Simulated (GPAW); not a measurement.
A self-consistent single point of Li2CuBiO4 (P1, 8 atoms in the cell) with GPAW.

Computed with PBEsol+U, GPAW PAW datasets PBEsol (made by gpaw-setup) (plane waves; GPAW).

```
Li2CuBiO4
1.0
   -2.17529     2.17529     4.67184
    2.17529    -2.17529     4.67184
    2.17529     2.17529    -4.67184
Li Cu Bi O
2 1 1 4
Direct
  0.25018   0.75190   0.49959
  0.49385   0.49795   0.99214
  0.75121   0.24933   0.49937
  0.00293   0.00087   0.00100
  0.99990   0.50167   0.50281
  0.50137   0.99733   0.50158
  0.24462   0.24057   0.00643
  0.75595   0.76038   0.99708
```

Reference input (self-consistent single point, DFT PBEsol, plane waves, GPAW PAW datasets PBEsol (made by gpaw-setup)): mode = pw; ecut = 900 eV; xc = PBEsol; kpts = 4 4 5; mesh shift (steps) = 0 0 0; occupations.name = fermi-dirac; occupations.width = 0.1 eV; nbands = -12; symmetry.symmorphic = false; symmetry.tolerance = 0.0005; maxiter = 100. This run's input differs from it in these lines:

```diff
@@ -20,2 +20,3 @@
             xc='PBEsol',
+            setups={'Cu': ':d,2.0'},
             kpts={'size': (4, 4, 5), 'gamma': True},
```

The program printed (abridged):

```
     iter     time        total  log10-change:
                         energy   eigst   dens
iter:   1 --:--:--   -52.697895
iter:   2 --:--:--   -48.460681   -1.25  -0.97
iter:   3 --:--:--   -46.150635   -1.24  -1.04
iter:   4 --:--:--   -44.895177   -1.73  -1.17
iter:   5 --:--:--   -44.884473   -2.28  -1.40
iter:   6 --:--:--   -44.734256   -2.24  -1.51
iter:   7 --:--:--   -44.734081   -2.64  -1.80
iter:   8 --:--:--   -44.725449c  -3.19  -2.00
iter:   9 --:--:--   -44.699595   -3.23  -2.29
iter:  10 --:--:--   -44.699208   -4.65  -2.51
iter:  11 --:--:--   -44.697137c  -3.80  -2.54
iter:  12 --:--:--   -44.697314c  -5.09  -2.97
iter:  13 --:--:--   -44.697302c  -5.87  -3.01
iter:  14 --:--:--   -44.697432c  -5.80  -3.08
iter:  15 --:--:--   -44.697464c  -5.30  -3.17
iter:  16 --:--:--   -44.697753c  -5.24  -3.38
iter:  17 --:--:--   -44.697740c  -6.06  -3.51
iter:  18 --:--:--   -44.697621c  -6.12  -3.77
iter:  19 --:--:--   -44.697628c  -7.56c -4.01c
Converged after 19 iterations.

Dipole moment: (-0.482524, 0.081384, 0.395634) |e|*Ang

Energy contributions relative to reference atoms: (reference = -638216.316210)

Kinetic:        +58.380820
Potential:      -57.551335
External:        +0.000000
XC:             -44.442215
Entropy (-ST):   -0.085278
Local:           -1.042260
SIC:             +0.000000
--------------------------
Free energy:    -44.740267
Extrapolated:   -44.697628

Showing only first 2 kpts
 Kpt  Band  Eigenvalues  Occupancy
  0    24      3.72372    2.00000
  0    25      4.04689    1.99999
  0    26      4.28690    1.99985
  0    27      8.90142    0.00000

  1    24      4.56323    1.99759
  1    25      4.75024    1.98446
  1    26      4.89817    1.93354
  1    27      9.94564    0.00000

Fermi level: 5.23522

No gap
   [... lines left out ...]
  2 Cu    0.03403   -0.02934    0.01210
  3 Bi    0.08124   -0.04807   -0.13957
  4 O    -0.13640    0.03719   -0.03202
  5 O     0.03779   -0.10411    0.04017
  6 O    -0.02416   -0.09744   -0.27976
  7 O    -0.00795    0.11918    0.38198

Stress tensor:
     0.032198    -0.000192     0.000099
    -0.000192     0.030860     0.000799
     0.000099     0.000799     0.037450
Stress (GPa, Voigt): [ 5.1587  4.9443  6.0002  0.1281  0.0159 -0.0308]
```

The run converged in 19 iterations. GPAW prints stress with tension positive. Against the reference run the largest force goes from 0.348 to 0.400 eV/Å.

At such cutoffs GPAW's stress carries a finite-basis (Pulay) error, which enters relaxed cells too; its log prints stress with tension positive.

The starting cell comes from a database of computed structures (which also holds hypothetical and non-ambient phases and stackings), without a prior relaxation at this level. Its atoms were displaced at random from the sites of space group no. 119. Spin polarisation is off, so a magnetic state, if there is one, cannot be reached. The U value is a test value, and with U on an open shell several self-consistent states can exist. The run gives no clean gap (levels at the Fermi energy touch, overlap or are partly filled at this smearing), which alone does not show that the compound is a metal.

Cost on one core of a shared machine: roughly 3 min.
